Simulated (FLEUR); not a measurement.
## Several settings converged on Sc (P-3m1, 2 atoms in the cell)

```
Sc
1.0
    1.65996    -2.87514     0.00000
    1.65996     2.87514     0.00000
    0.00000     0.00000     5.28581
Sc
2
Direct
  0.33333   0.66667   0.25946
  0.66667   0.33333   0.75000
```

Base method: PBE, all-electron FLAPW (FLEUR), scalar-relativistic valence.

Base settings: Kmax = 3.8 1/bohr; GmaxXC = 13.3 1/bohr; xcFunctional = pbe; jspins = 1; l_soc = F; mode = hist; fermiSmearingEnergy = 0.00367493 Htr; mesh (inpgen div1-3) = 5 5 3; inpgen gamma flag = false; Gmax = 13.3 1/bohr.

Core times come from one kind of shared machine, to one figure; runs under 30 s give none.

**The k-point mesh**

Moved along: kpt_gamma.

The second cell is the first with its lattice scaled by 0.98.

Only quantities that move along the ladder and can be compared are tabulated.

```csv
kpt_div,free energy less the last step's (meV/atom),energy of the compressed cell less the first (meV/atom),largest difference of a force vector from the last step's (eV/Å),core time / last (rough)
2 2 1,-326.98,-68.73,0.024,–
3 3 2,71.90,3.31,0.006,–
5 5 3,10.22,10.55,0.001,–
6 6 4,-1.67,6.90,0.003,0.3
10 10 6,0.02,7.73,0.000,0.7
11 11 6,0.00,7.71,0.000,1
```

Coarsest kpt_div that holds the free energy within 1 meV/atom of the last step, with all finer ones: 10 10 6; the step before is off by 1.7 meV/atom.

Coarsest kpt_div that holds the forces within 0.01 eV/Å of the last step, with all finer ones: 3 3 2; the step before is off by 0.024 eV/Å.

Coarsest kpt_div that holds the energy of the compressed cell less the first within 1 meV/atom of the last step, with all finer ones: 6 6 4, at about 0.3 of the last step's time; the step before is off by 2.8 meV/atom.

The energy difference between the two cells stays within 1 meV/atom of the last step's from 6 6 4 on, the total only from 10 10 6 on: much of the error is common to both cells and cancels.

**The k-point mesh at a smearing width of 0.05 eV**

In this ladder: fermiSmearingEnergy = 0.00183747 Htr. Moved along: kpt_gamma.

Only quantities that move along the ladder and can be compared are tabulated.

```tsv
kpt_div	free energy less the last step's (meV/atom)	largest difference of a force vector from the last step's (eV/Å)	core time / last (rough)
4 4 2	-12.44	0.014	–
6 6 3	5.78	0.010	–
9 9 5	-0.30	0.001	0.1
10 10 6	0.52	0.002	0.1
15 15 8	0.05	0.000	0.4
22 22 12	0.00	0.000	1
```

Coarsest kpt_div that holds the forces within 0.005 eV/Å of the last step, with all finer ones: 9 9 5, at about 0.1 of the last step's time; the step before is off by 0.010 eV/Å.

Coarsest kpt_div that holds the free energy within 5 meV/atom of the last step, with all finer ones: 9 9 5, at about 0.1 of the last step's time; the step before is off by 5.8 meV/atom.

**The mesh under tetrahedron occupations**

In this ladder: mode = tetra; fermiSmearingEnergy = 0.0001 Htr; kpt_gamma = true.

Only quantities that move along the ladder and can be compared are tabulated.

```csv
kpt_div,free energy less the last step's (meV/atom),largest difference of a force vector from the last step's (eV/Å),core time / last (rough)
5 5 3,46.04,0.001,–
6 6 3,31.96,0.022,0.08
7 7 4,23.63,0.047,0.1
11 11 6,10.13,0.015,0.2
14 14 8,4.66,0.007,0.5
21 21 12,0.00,0.000,1
```

Coarsest kpt_div that holds the free energy within 2 meV/atom: not settled: the last two steps still differ by 4.7 meV/atom, over half the tolerance, so the ladder does not show it.

On the base run: the starting cell has typed, rounded lattice constants, without a prior relaxation at this level. Its lattice was rescaled by up to half a per cent. One atom was moved a little off its site on purpose. Values depend on the basis (sphere radii, cutoffs, local orbitals), which need not be converged.
